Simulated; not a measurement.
**Rock-salt BP (model structure)**

These are rVV10 (plane waves, PAW) values and carry that method's errors.

Settings: plane-wave cutoff 500 eV, 16×16×16 k mesh, Fermi–Dirac smearing 0.05 eV, scalar-relativistic PAW data made under PBE.

Cell (relaxed at this level):

BP has the cubic space group Fm-3m (No. 225), the rock salt structure, Pearson symbol cF8. Lattice parameters: a = b = c = 4.3533 Å, α = β = γ = 90.00°. B on 4a is surrounded by 6 P at 2.177 Å (octahedral). P on 4b is surrounded by 6 B at 2.177 Å (octahedral). (Neighbours: up to the widest gap in distance over summed covalent radii, below 1.35, at either atom.)
(The calculation used a cell of 2 atoms; values per cell refer to that cell.)

For rock-salt BP (model structure), the band gap comes out as none.

Note: the relaxation could raise the start's symmetry but not lower it, so the cell can be a saddle point.

A model structure was made by putting elements into a prototype or built by hand; it is no filed structure, need not be a known phase, and can be a saddle point held by its symmetry.
